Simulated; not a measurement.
**BaF2 under a change: Eu on a Ba site, symmetric start (arrangement A)**

Base system: an 18-atom supercell of BaF₂ in the fluorite structure (space group Fm-3m, No. 225; a = 6.1947 Å) at its relaxed geometry.

The change: a neutral Eu on a Ba site, symmetric start (arrangement A), atoms relaxed at fixed cell.

The values are results of plane-wave PAW DFT at the r2SCAN level (unnamed code 500 eV), no spin-orbit coupling, not measurements. Settings: 4×4×4 k-points, 0.01 eV Fermi–Dirac smearing.

| quantity | base | changed | shift |
|---|---|---|---|
| pressure | 0.0 GPa | -1.9 GPa | -1.9 GPa |
| gap of the supercell | 7.41 eV | 0.55 eV | -6.86 eV |
| total moment of the cell | – | 7.0 μB | – |
| energy gained by relaxation | – | 0.17 eV | – |
| largest displacement of a host atom from its site in the perfect cell | – | 0.09 Å | – |
| mean distance from the defect site to its nearest host atoms | 2.68 Å | 2.59 Å | -0.09 Å |

The magnetic state is the one reached from the starting moments; the real material's order can differ, and small cells can't hold many antiferromagnetic ones. The state of the 4f shell was not checked for lower solutions. In so small a cell the defect repeats every few ångströms: this is an ordered compound, not a dilute defect. The defect started on the symmetric site and kept its symmetry, so it may sit on a saddle. The defect cell is spin-polarised and ends with 7.0 μB.
